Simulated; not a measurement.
Start from PtSe$_{2}$ in the CdI2 type structure (space group P-3m1, No. 164; a = 3.739 Å, c = 4.635 Å; layered; relaxed with 0.1 eV smearing). Axes: x lies along a and z along c of the hexagonal cell.

Level of theory: PBEsol-D3(BJ), PAW, cutoff 420 eV, no spin-orbit coupling.

Now apply this change: tensile biaxial strain of 0.75 % in the plane normal to [001], as in epitaxy on a mismatched substrate; the out-of-plane cell vector and the atoms relax.

**Question.** What happens to the out-of-plane strain?

**Answer.** The out-of-plane strain comes out as -0.94 %.

**Question.** Predict the new in-plane stress.

**Answer.** The mean in-plane stress (compression positive) amounts to -1.6 GPa.

This level binds the layers too tightly: its c axis is clearly shorter than the measured one, so the out-of-plane response is that of an overbound stack and may differ from the real crystal's. Stability against distortions was not tested. The final runs are not spin-polarised.
